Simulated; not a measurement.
Cell and atoms of amorphous Ta18Si7N25:

```yaml
crystal:
  lattice:
    - [8.35575, 0.47658, 0.01549]
    - [0.47658, 8.88629, 0.06806]
    - [0.01549, 0.06806, 8.05678]
  atoms:
    - { symbol: Ta, position: [0.81397, 0.36518, 0.65912] }
    - { symbol: Ta, position: [0.02300, 0.50316, 0.33658] }
    - { symbol: Ta, position: [0.32676, 0.39500, 0.92224] }
    - { symbol: Ta, position: [0.04209, 0.81898, 0.39056] }
    - { symbol: Ta, position: [0.68983, 0.39007, 0.28590] }
    - { symbol: Ta, position: [0.35742, 0.52571, 0.30016] }
    - { symbol: Ta, position: [0.63022, 0.18250, 0.94076] }
    - { symbol: Ta, position: [0.38868, 0.63429, 0.63170] }
    - { symbol: Ta, position: [0.44415, 0.86623, 0.23333] }
    - { symbol: Ta, position: [0.82597, 0.76867, 0.07232] }
    - { symbol: Ta, position: [0.48841, 0.29644, 0.55720] }
    - { symbol: Ta, position: [0.51550, 0.87624, 0.85467] }
    - { symbol: Ta, position: [0.11606, 0.20348, 0.51683] }
    - { symbol: Ta, position: [0.03010, 0.67376, 0.70103] }
    - { symbol: Ta, position: [0.39832, 0.20672, 0.20929] }
    - { symbol: Ta, position: [0.09945, 0.00776, 0.82629] }
    - { symbol: Ta, position: [0.96836, 0.35974, 0.99362] }
    - { symbol: Ta, position: [0.64873, 0.54271, 0.93179] }
    - { symbol: Si, position: [0.15303, 0.05396, 0.14694] }
    - { symbol: Si, position: [0.80132, 0.08525, 0.28315] }
    - { symbol: Si, position: [0.34800, 0.13285, 0.76525] }
    - { symbol: Si, position: [0.17256, 0.68528, 0.03190] }
    - { symbol: Si, position: [0.69577, 0.76307, 0.45612] }
    - { symbol: Si, position: [0.32597, 0.94451, 0.55655] }
    - { symbol: Si, position: [0.77356, 0.98450, 0.69202] }
    - { symbol: N, position: [0.25304, 0.75509, 0.20662] }
    - { symbol: N, position: [0.51091, 0.40744, 0.09565] }
    - { symbol: N, position: [0.76675, 0.88655, 0.29046] }
    - { symbol: N, position: [0.88165, 0.53068, 0.81639] }
    - { symbol: N, position: [0.99727, 0.21781, 0.75386] }
    - { symbol: N, position: [0.18020, 0.62440, 0.49047] }
    - { symbol: N, position: [0.55692, 0.73701, 0.05294] }
    - { symbol: N, position: [0.50347, 0.03504, 0.07657] }
    - { symbol: N, position: [0.25865, 0.33739, 0.39311] }
    - { symbol: N, position: [0.19409, 0.22470, 0.03945] }
    - { symbol: N, position: [0.61911, 0.17757, 0.36529] }
    - { symbol: N, position: [0.80837, 0.21151, 0.11121] }
    - { symbol: N, position: [0.01692, 0.05824, 0.32462] }
    - { symbol: N, position: [0.74283, 0.95430, 0.90372] }
    - { symbol: N, position: [0.02084, 0.79493, 0.93345] }
    - { symbol: N, position: [0.69555, 0.17761, 0.68745] }
    - { symbol: N, position: [0.54104, 0.66257, 0.39632] }
    - { symbol: N, position: [0.87920, 0.65720, 0.48811] }
    - { symbol: N, position: [0.89900, 0.32760, 0.42250] }
    - { symbol: N, position: [0.54796, 0.45600, 0.72563] }
    - { symbol: N, position: [0.14890, 0.50307, 0.10372] }
    - { symbol: N, position: [0.63708, 0.87569, 0.61655] }
    - { symbol: N, position: [0.96503, 0.90719, 0.63662] }
    - { symbol: N, position: [0.82758, 0.53595, 0.14298] }
    - { symbol: N, position: [0.26702, 0.62691, 0.84616] }
```

Calculation: PBE, scalar-relativistic without spin-orbit coupling (plane waves to 420 eV, PAW). Neutral PBE cell, which sets geometry, pressure and energy: sampling: a 2×2×2 Γ-centred mesh; Fermi-Dirac width 0.1 eV; no spin polarisation, though the count of electrons is odd. The usual formal charges leave 43 electrons over, so the level spacing at the Fermi energy parts defect or band states and needn't be the band gap.

The cell was made by melting and quenching with the CHGNet potential and then relaxed with DFT. N atoms were pushed apart under 1.9 Å during the dynamics, to hinder bonds among them. The hot cell started wider than the set density and was brought back towards it in steps. It is the lowest in DFT energy of 2 quenches. It is a model cell: composition and starting density were chosen by hand, and all elements were melted together. No dispersion term was used. Its density started from a set value of 12.14 and ended at 10.59 g/cm³. Cooling (nominally 300 K/ps over its main leg) ran many orders faster than in experiment, which tends to leave more defects and strain. One small periodic cell is one sample of the glass; other quenches scatter about these values. Volume and shape were free in the relaxation.

Task: Give the pressure, the energy against reference phases and the spacing of the highest filled and lowest empty levels.

Result: 
- Pressure on a 2×2×2 Γ-centred mesh = 0.17 GPa
- Largest force and stress component on that mesh (the relaxation ran on one k-point at (1/4, 1/4, 1/4)) = 0.36 eV/Å and 0.4 GPa
- Energy relative to epsilon TaN + beta Si3N4 + silicon (lowest mix at this level among the phases computed, not always the ambient ones) = 0.476 eV/atom
- Level spacing at the Fermi energy on a 2×2×2 Γ-centred mesh (PBE) = within the smearing (under twice its width)

Bonds are counted up to Ta-Ta 3.12 Å, Ta-Si 2.78 Å, Ta-N 2.60 Å, Si-Si 2.60 Å, Si-N 2.04 Å, N-N 1.70 Å. Two cations that share two anions don't count as bonded, nor two that share one unless they lie closer than Ta-Ta 3.04 Å, Ta-Si 2.71 Å, Si-Si 2.38 Å.
